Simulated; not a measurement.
The parent structure is LaNbO$_{4}$ (space group C2/c, No. 15; a = 7.247 Å, b = 11.422 Å, c = 5.157 Å, α = 90.00°, β = 130.24°, γ = 90.00°).

Level of theory: plane-wave PAW DFT at the PBEsol level (unnamed code 420 eV), no spin-orbit coupling.

Base values:

| Property | Value |
|---|---|
| Pressure | 0.00 GPa |
| Band gap | 3.63 eV |
| Gap character | indirect, Γ → Y |

Perturbation: the cell is scaled by 0.9861 in all directions, atoms relaxed at fixed cell.

Task: What happens to the pressure, band gap and gap character?

Result: The pressure (mean of the normal stresses, compression positive) goes from zero to 6.20 GPa; the band gap decreases by 0.04 eV to 3.59 eV; the gap character stays indirect, Γ → Y.

The cells carry an imposed strain or load. Stability against distortions was not tested.
